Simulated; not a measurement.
An OH-capped Ge nanowire along [110], 8 atoms a period besides the caps, relaxed period 4.145 Å, atoms relaxed at each strain.

```csv
strain,energy (meV a period),axial force (nN)
-0.015,+16.9,-0.87
+0.015,+15.8,+0.81
```

The numbers are results of PBE (plane waves to 420 eV, PAW), not measurements. Mesh 1×1×8. No spin polarisation. It repeats along c; a and b span vacuum. An idealised model, cut from the bulk lattice. Only distortions within the start's symmetry and period were free. Values not marked SOC lack spin–orbit coupling. Buckling under compression is shut out by symmetry and the short period. Energies are free energies at a Fermi–Dirac width of 0.02 eV, from the unstrained cell.

Largest distance between nuclei across the axis 11.3 Å.

Task: Work out the axial stiffness dF/dε in two ways, and what it means for a modulus.

Result: From the forces: (+0.81 − (-0.87))/0.030 = 56.0 nN. From the energies: (E₊ + E₋)/(ε² c) = 0.0327 eV/(0.015² × 4.145 Å) = 35.06 eV/Å = 56.2 nN. The two agree to within 1 %. A modulus needs an area, which is a convention at this size: a disc as wide as the nuclei (11.3 Å) gives 56 GPa, one 2.5 Å wider 37 GPa.
